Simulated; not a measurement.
# Be2C: pressure series

The parent structure is Be2C (space group Fm-3m, No. 225; a = 4.328 Å).

Cell and atoms are relaxed at each pressure.

Method: plane-wave PAW DFT at the PBE level (unnamed code 420 eV), scalar-relativistic without spin-orbit coupling.

```
P (GPa)  V (Å³/atom)
-------  -----------
-1.98          6.826
-0.98          6.791
0.89           6.728
2.09           6.690
4.49           6.615
9.00           6.483
15.00          6.325
22.50          6.148
30.00          5.990
```

A third-order Birch–Murnaghan fit to these points gives V₀ = 6.76 Å³/atom, B₀ = 202 GPa and B₀′ = 3.5. At pressure 30 GPa the volume is 88.6 % of V₀.

Between the base and pressure 22.5 GPa the gap moves from 1.17 eV to 1.21 eV, a mean slope of 1.7 meV/GPa.

Load acts through the strain it causes; cell and atoms are relaxed under it. Stability against distortions was not tested. Competing high-pressure phases were not computed.
